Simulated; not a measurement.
# Pulling apart rutile TiO2 on a (110) plane

A periodic column of 24 atoms of rutile TiO2 on a (110) plane, 13.1 Å high with a cross-section of 19.46 Å², is opened rigidly by δ between two planes (O and O) that lie 0.72 Å apart in the crystal; no atom relaxes. E is the energy per area over the closed crystal. It reaches 2.66 J/m² at δ = 3.5 Å and 2.710 J/m² at 7 Å, which is taken as W, the work of separation into unrelaxed faces. Rose's binding relation, made for metals, has E = W·[1 - (1 + t)·exp(-t)] with t = δ/λ, so each row gives a t, and t should be a line through zero in δ. At large t a small error in W moves t much: 1 % in W is about 0.05 at t = 3. These are PBE (plane waves to 420 eV, PAW) values and carry that method's errors. All rows share a 9×4×2 k mesh and Fermi-Dirac smearing of 0.05 eV (energies taken to zero smearing), without spin polarisation or spin-orbit coupling.

```
δ (Å)     t  E (J/m²)
-----  ----  --------
0.30   0.69     0.410
0.45   1.02     0.732
0.60   1.34     1.047
0.80   1.75     1.417
1.00   2.15     1.716
1.70      ?         ?
```

### Question
Fit t against δ with a straight line, and predict the withheld value at δ = 1.70.

### Answer
With u = δ - 0.63, the rows have u = -0.33000, -0.18000, -0.03000, 0.17000, 0.37000. Means: u 0, t 1.390. About the means, the sum of products is 0.64150 and the sum of squares of u is 0.30800; the slope is their ratio. Least squares gives t = 1.390 + 2.083·u. Residuals (row less fit): -0.013, 0.005, 0.012, 0.006, -0.011; standard error 0.013 (degrees of freedom: 3). The slope gives λ = 0.48 Å, and the line's value at δ = 0 is 0.08, where the relation has zero. The relation's largest opening stress is W/(e·λ) = 2.710/(2.718 × 0.48) × 10 = 21 GPa; the steepest step between computed openings has 21 GPa. At the withheld row, u = 1.07000, so t = 1.390 + 2.083 × 1.07000 = 3.619. The calculation gives 3.39, 0.229 below the prediction (8.5 % of the range of t in the table). The row lies outside the fitted rows, so this is an extrapolation.

 Openings of 0.15, 1.3, 2.2 and 2.8 Å were run too and aren't shown. Only series are tabulated where E rises all the way to W of 0.6 J/m² or more and the shown t lie near a line through zero, so the table doesn't show how often the relation holds.

In energy, the predicted t means E = 2.710 × [1 - (1 + 3.62)·exp(-3.62)] = 2.37 J/m², against 2.31 J/m² from the run.

Each row is one calculation, so residuals can be the form's limits or numerical noise.
